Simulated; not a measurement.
Ga2O3, pressure series

The parent structure is Ga2O3 (space group C2/m, No. 12; a = 12.256 Å, b = 3.039 Å, c = 5.808 Å, α = γ = 90.00°, β = 103.81°).

Cell and atoms are relaxed at each pressure.

Method: plane-wave PAW DFT at the r2SCAN level (unnamed code 500 eV), without spin-orbit coupling.

| case | smallest direct gap | band gap | volume per atom |
|---|---|---|---|
| base | 3.05 eV | 3.02 eV | 10.50 Å³ |
| pressure −2 GPa | [?] | [?] | [?] |
| pressure −1 GPa | 3.01 eV | 2.98 eV | 10.56 Å³ |
| pressure 0.9 GPa | 3.09 eV | 3.06 eV | 10.45 Å³ |
| pressure 2.1 GPa | 3.15 eV | 3.11 eV | 10.39 Å³ |
| pressure 4.5 GPa | 3.25 eV | 3.22 eV | 10.26 Å³ |
| pressure 9 GPa | 3.43 eV | 3.40 eV | 10.03 Å³ |
| pressure 15 GPa | 3.65 eV | 3.63 eV | 9.76 Å³ |
| pressure 22.5 GPa | 3.91 eV | 3.89 eV | 9.13 Å³ |
| pressure 30 GPa | 4.11 eV | 4.08 eV | 8.89 Å³ |

Question: Fill in the withheld entries from the trend.

Answer: 
- pressure −2 GPa, smallest direct gap: 2.96 eV
- pressure −2 GPa, band gap: 2.93 eV
- pressure −2 GPa, volume per atom: 10.62 Å³

Load acts through the strain it causes; cell and atoms are relaxed under it. No phonon test of stability was made. Between 15 and 22.5 GPa the structure collapses into a denser one of the same space group: a shortens from 11.81 to 10.69 Å while c lengthens from 5.72 to 6.05 Å. The rows at 22.5 and 30 GPa belong to that structure, not to the compressed parent. No other phases were tried under pressure.
